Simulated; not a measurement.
Start from Rh in the fcc (Cu type) structure (space group Fm-3m, No. 225; a = 3.832 Å; relaxed with 0.1 eV smearing). Axes: x, y, z lie along the cube axes.

Computed with Kohn–Sham DFT with the PBE functional, run with PAW and 420 eV plane waves, spin-orbit coupling left out.

Before the change:

| Quantity | Result |
|---|---|
| Pressure | 0.0 GPa |

Perturbation: biaxial strain −3.00 %, plane normal [001], relaxed out of plane (Cartesian); in-plane vectors clamped, the third vector and the atoms free.

Q: Estimate the effect on the pressure, energy relative to the base and ratio −ε⊥/ε∥.

A: The pressure (mean of the normal stresses, compression positive) goes from zero to 10.0 GPa; the energy rises by 37 meV/atom; the ratio −ε⊥/ε∥ is 0.91.

No phonon test of stability was made. The final runs are not spin-polarised.
